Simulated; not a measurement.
Start of a relaxation of CaF2-ML on MoTe2 (MoTe2 trigonal-prismatic (1H); facing atoms over hollows or bridges; CaF2-ML a predicted or substrate-bound sheet, here free; layers strained to one cell):

```xyz
6
Lattice="3.5036 0.0000 0.0000 -1.7518 3.0342 0.0000 0.0000 0.0000 26.6200" Properties=species:S:1:pos:R:3 pbc="T T T"
Te     1.7518     1.0114     9.0000
Mo     0.0000     2.0228    10.8100
Te     1.7518     1.0114    12.6200
F      0.0000     0.0000    15.7200
Ca     0.0000     2.0228    16.6700
F      1.7518     1.0114    17.6200
```

Level of theory: PBE+D3(BJ) (plane waves to 420 eV, PAW). No spin–orbit coupling; the runs are not spin-polarised. Its k-point mesh 9×9×1, Fermi–Dirac width 0.01 eV. A dipole correction is on.

Held fixed: the whole cell; free forces relaxed under 0.012 eV/Å.

### Question
What does it relax into, and how much energy is released?

### Answer
The energy falls by 0.020 eV, and the end has space group P3m1, which the start had and the run cannot lower; the largest move of an atom within the cell is 0.083 Å (F4).

```xyz
6
Lattice="3.5036 0.0000 0.0000 -1.7518 3.0342 0.0000 0.0000 0.0000 26.6200" Properties=species:S:1:pos:R:3 pbc="T T T"
Te     1.7518     1.0114     9.0284
Mo     0.0000     2.0228    10.8457
Te     1.7518     1.0114    12.6577
F      0.0000     0.0000    15.6375
Ca     0.0000     2.0228    16.6319
F      1.7518     1.0114    17.6389
```
